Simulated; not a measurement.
**NbN: response to strain**

Consider NbN in the rock salt structure (space group Fm-3m, No. 225; a = 4.4122 Å; relaxed with 0.1 eV smearing). Axes: x, y, z lie along the cube axes.

Strains are applied to the cell and any free atomic positions relax; under stress the whole cell relaxes.

Method: r2SCAN, PAW, cutoff 500 eV, scalar-relativistic without spin-orbit coupling, earlier PAW set.

Candidates:
(a) isotropic strain −0.72 %
(b) uniaxial strain ε_yy = +3.74 %
(c) uniaxial stress, 2 GPa compression along z

Notes on the quantities. energy relative to the base: free energy F.

Question: Order them by energy relative to the base, highest first.

Answer: (b) uniaxial strain ε_yy = +3.74 % (+27 meV/atom), (a) isotropic strain −0.72 % (+5.2 meV/atom), (c) uniaxial stress, 2 GPa compression along z (+0.2 meV/atom)

Beyond what the load breaks, stability against distortions was not tested. All final runs are without spin polarisation.
